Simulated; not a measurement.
Take Re in the hcp (Mg type) structure (space group P6_3/mmc, No. 194; a = 2.775 Å, c = 4.483 Å) as the base.

(Cell as relaxed with PBE.)

Levels (PAW): PBE (420 eV, spin-orbit coupling left out); r2SCAN (500 eV, no spin-orbit coupling).

Each level relaxes its own structure.

| base | PBE | r2SCAN |
|---|---|---|
| volume per atom | 14.95 Å³ | 14.70 Å³ |
| lattice parameter a | 2.775 Å | 2.758 Å |
| band gap | zero | zero |

The change: hydrostatic tension (pressure −2 GPa).

| quantity | PBE | r2SCAN |
|---|---|---|
| lattice parameter a | 2.780 Å | ? |
| c/a ratio | 1.615 | ? |

Question: What does r2SCAN give?

Answer: 
- lattice parameter a, r2SCAN: 2.763 Å
- c/a ratio, r2SCAN: 1.618

PBE's lattice parameter a lies 0.0177 Å above r2SCAN's (0.6 %); PBE's c/a ratio lies 0.003 below r2SCAN's. Neither level is exact; r2SCAN is the comparison here, not a measurement.

Load acts through the strain it causes; cell and atoms are relaxed under it. Stability against distortions was not tested. All final runs are without spin polarisation.
